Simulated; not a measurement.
A (0001) superlattice of 6 layers of ZnTe and 6 of CdTe (both in the wurtzite type), in-plane lattice that of ZnTe; the cell holds Zn6Te12Cd6 (ZnTe and CdTe held in this type, which need not be the stable form). The layers are 21.5 Å (ZnTe) and 24.2 Å (CdTe) thick, and the averaged potential energy of an electron has a slope of +1.2 MV/cm × e in ZnTe.

Level of theory: PBE (plane waves to 420 eV, PAW). Spin–orbit coupling is left out. Its k-point mesh 6×6×1, Fermi–Dirac width 0.01 eV.

### Question
What slope does periodicity ask of CdTe, and what drop builds up across ZnTe?

### Answer
The potential must return over a period, so the slope in CdTe is −(+1.2) × 21.5 / 24.2 = -1.1 MV/cm × e if the steps at the two interfaces cancel; the supercell shows -0.9. The drop across ZnTe is 0.26 eV.
